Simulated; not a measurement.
# BeSe: response to strain

Start from BeSe in the zinc blende structure (space group F-43m, No. 216; a = 5.1776 Å). Axes: x, y, z lie along the cube axes.

Strains are applied to the cell and any free atomic positions relax; under biaxial strain the out-of-plane vector relaxes too.

Method: PBE, scalar-relativistic without spin-orbit coupling.

| biaxial strain, plane normal [111], relaxed out of plane (%) | band gap (eV) |
|---|---|
| -2.5 | 2.46 |
| -2.08 | 2.51 |
| -1.67 | 2.54 |
| -1.25 | ? |
| -0.83 | 2.61 |
| -0.42 | 2.65 |
| 0 | 2.67 |

### Question
Fit E_g = E₀ + Dε (ε in %) to the rows shown and predict the withheld row.

### Answer
Least squares on the printed values gives E₀ = 2.68 eV, D = 84.0 meV per % of strain (largest residual 0.01 eV); this predicts 2.57 eV, and the run gives 2.58 eV, in agreement.

Stability against distortions was not tested.
